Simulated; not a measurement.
**(HgS)12/(HgSe)3 zinc blende (111) superlattice on HgS (HgS held in this type, which need not be the stable form)**

A (111) superlattice of 12 double layers of HgS and 3 of HgSe (both in the zinc blende type), in-plane lattice that of HgS; the cell holds Hg15S12Se3 (HgS held in this type, which need not be the stable form).

These are PBE (plane waves to 420 eV, PAW) values and carry that method's errors. No spin–orbit coupling; with elements this heavy it can move edges by tenths of an eV. Its k-point mesh 9×9×1, Fermi–Dirac width 0.01 eV.

- period: 52.76 Å
- in-plane lattice vector: 4.237 Å
- strain of bulk HgSe held on this lattice, in plane and along the normal: -4.29 %, then +3.69 %
- PBE gap of the superlattice over the mesh and listed points off it: under 0.05 eV
- slope of the mean potential energy in HgS: +0.4 MV/cm × e
- slope of the mean potential energy in HgSe: -1.2 MV/cm × e

```
CELL_PARAMETERS angstrom
      4.23682     0.00000     0.00000
     -2.11841     3.66919     0.00000
      0.00000     0.00000    52.76058
ATOMIC_POSITIONS crystal
  Hg 0.00000 0.00000 0.00108
  S  0.00000 0.00000 0.04970
  Hg 0.33333 0.66667 0.06644
  S  0.33333 0.66667 0.11535
  Hg 0.66667 0.33333 0.13201
  S  0.66667 0.33333 0.18097
  Hg 0.00000 0.00000 0.19756
  S  0.00000 0.00000 0.24657
  Hg 0.33333 0.66667 0.26312
  S  0.33333 0.66667 0.31216
  Hg 0.66667 0.33333 0.32867
  S  0.66667 0.33333 0.37775
  Hg 0.00000 0.00000 0.39422
  S  0.00000 0.00000 0.44333
  Hg 0.33333 0.66667 0.45978
  S  0.33333 0.66667 0.50891
  Hg 0.66667 0.33333 0.52533
  S  0.66667 0.33333 0.57448
  Hg 0.00000 0.00000 0.59087
  S  0.00000 0.00000 0.64005
  Hg 0.33333 0.66667 0.65642
  S  0.33333 0.66667 0.70562
  Hg 0.66667 0.33333 0.72198
  S  0.66667 0.33333 0.77121
  Hg 0.00000 0.00000 0.78758
  Se 0.00000 0.00000 0.83883
  Hg 0.33333 0.66667 0.85896
  Se 0.33333 0.66667 0.90976
  Hg 0.66667 0.33333 0.93003
  Se 0.66667 0.33333 0.98072
```
